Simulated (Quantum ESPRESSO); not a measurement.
## Several settings converged on a (100) slab of Li3N (cut from a parent of space group no. 191; 8 atoms in the cell)

```yaml
crystal:
  lattice:
    - [3.63175, 0.00000, 0.00000]
    - [0.00000, 3.85065, 0.00000]
    - [0.00000, 0.00000, 19.24192]
  atoms:
    - { symbol: Li, position: [0.00000, 0.00000, 0.36379] }
    - { symbol: Li, position: [0.00000, 0.00000, 0.47276] }
    - { symbol: Li, position: [0.50000, 0.50000, 0.41827] }
    - { symbol: N, position: [0.50000, 0.00000, 0.41827] }
    - { symbol: Li, position: [0.50000, 0.00000, 0.52724] }
    - { symbol: Li, position: [0.50000, 0.00000, 0.63621] }
    - { symbol: Li, position: [0.00000, 0.50000, 0.58173] }
    - { symbol: N, position: [0.00000, 0.00000, 0.58173] }
```

Base method: PBE, GBRV 1.5 ultrasoft (PBE) pseudopotentials (plane waves; Quantum ESPRESSO).

Base settings: ecutwfc = 40 Ry; ecutrho = 200 Ry; occupations = smearing; smearing = fd; degauss = 0.000734986 Ry; potentials = {Li: li_pbe_v1.4.uspp.F.UPF, N: n_pbe_v1.2.uspp.F.UPF}; K_POINTS = automatic 3 3 1 0 0 0; conv_thr = 1e-08 Ry; mixing_beta = 0.4.

The count of work is k-points × plane waves × bands × iterations; it is no time. Core times come from one kind of shared machine, to one figure; runs under 30 s give none.

**The vacuum**

The mesh stays at the base's, so the ladder's end is converged at best in this setting alone.

Only quantities that move along the ladder and can be compared are tabulated; the gap is left out on so coarse a mesh.

```tsv
vacuum between outermost atoms (Å)	free energy less the last step's (meV/atom)	largest difference of a force vector from the last step's (eV/Å)
3.0	1.95	0.111
4.0	5.85	0.066
5.0	3.85	0.031
6.0	1.94	0.019
7.0	0.88	0.009
8.0	0.37	0.004
10.0	0.06	0.002
12.0	0.00	0.002
14.0	-0.02	0.001
17.0	0.00	0.002
20.0	0.00	0.001
25.0	-0.01	0.001
30.0	0.00	0.000
```

Smallest vacuum between outermost atoms (Å) that holds the free energy within 5 meV/atom of the last step, with all finer ones: 5.0; the step before is off by 5.9 meV/atom.

Smallest vacuum between outermost atoms (Å) that holds the forces within 0.005 eV/Å of the last step, with all finer ones: 8.0; the step before is off by 0.009 eV/Å.

**The k-point mesh**

Only quantities that move along the ladder and can be compared are tabulated.

```tsv
K_POINTS	free energy less the last step's (meV/atom)	largest difference of a force vector from the last step's (eV/Å)	gap on the mesh (eV)	count of work / last	core time / last (rough)
automatic 2 2 1 0 0 0	55.97	0.147	0.790	0.039	–
automatic 3 3 1 0 0 0	-0.01	0.034	0.991	0.049	–
automatic 4 4 1 0 0 0	1.11	0.007	0.926	0.096	0.2
automatic 5 5 1 0 0 0	0.12	0.003	0.956	0.10	0.2
automatic 6 5 1 0 0 0	0.02	0.001	0.957	0.14	0.2
automatic 7 6 1 0 0 0	0.04	0.000	0.933	0.20	0.3
automatic 8 7 1 0 0 0	0.00	0.001	0.946	0.20	0.3
automatic 9 9 1 0 0 0	0.00	0.000	0.941	0.29	0.4
automatic 11 10 1 0 0 0	0.00	0.000	0.934	0.44	0.6
automatic 12 12 1 0 0 0	0.00	0.001	0.934	0.48	0.6
automatic 15 14 1 0 0 0	0.00	0.000	0.934	0.79	1
automatic 17 16 1 0 0 0	0.00	0.000	0.934	1.0	1
```

Coarsest K_POINTS that holds the forces within 0.005 eV/Å of the last step, with all finer ones: automatic 5 5 1 0 0 0, at 0.10 of the last step's count of work and about 0.2 of the last step's time; the step before is off by 0.007 eV/Å.

Coarsest K_POINTS that holds the free energy within 2 meV/atom of the last step, with all finer ones: automatic 3 3 1 0 0 0, at 0.049 of the last step's count of work; the step before is off by 56 meV/atom.

The gap on the mesh jumps up and down from mesh to mesh; it is no smooth measure of convergence.

**The plane-wave cutoff**

Moved along: ecutrho.

The mesh stays at the base's, so the ladder's end is converged at best in this setting alone.

Only quantities that move along the ladder and can be compared are tabulated; the gap is left out on so coarse a mesh.

| ecutwfc | free energy less the last step's (meV/atom) | largest difference of a force vector from the last step's (eV/Å) | count of work / last | core time / last (rough) |
|---|---|---|---|---|
| 20 Ry | 921.65 | 0.069 | 0.092 | – |
| 24 Ry | 259.79 | 0.034 | 0.16 | – |
| 28 Ry | 64.77 | 0.004 | 0.18 | – |
| 34 Ry | 6.94 | 0.002 | 0.26 | – |
| 40 Ry | 2.08 | 0.001 | 0.36 | – |
| 48 Ry | 1.69 | 0.001 | 0.47 | 0.7 |
| 60 Ry | 0.48 | 0.000 | 0.65 | 0.9 |
| 80 Ry | 0.00 | 0.000 | 1.0 | 1 |

Coarsest ecutwfc that holds the forces within 0.01 eV/Å of the last step, with all finer ones: 28 Ry, at 0.18 of the last step's count of work; the step before is off by 0.034 eV/Å.

Coarsest ecutwfc that holds the free energy within 5 meV/atom of the last step, with all finer ones: 40 Ry, at 0.36 of the last step's count of work; the step before is off by 6.9 meV/atom.

On the base run: the starting cell has typed, rounded lattice constants, without a prior relaxation at this level. The slab is cut from that crystal, and its faces are unrelaxed. Its lattice was rescaled by up to half a per cent. Spin polarisation is off, though cut faces can carry moments; a gap of a slab can lie between surface states. Another mesh or the band path of this cell gives a smaller gap, so this value is not converged in the mesh.
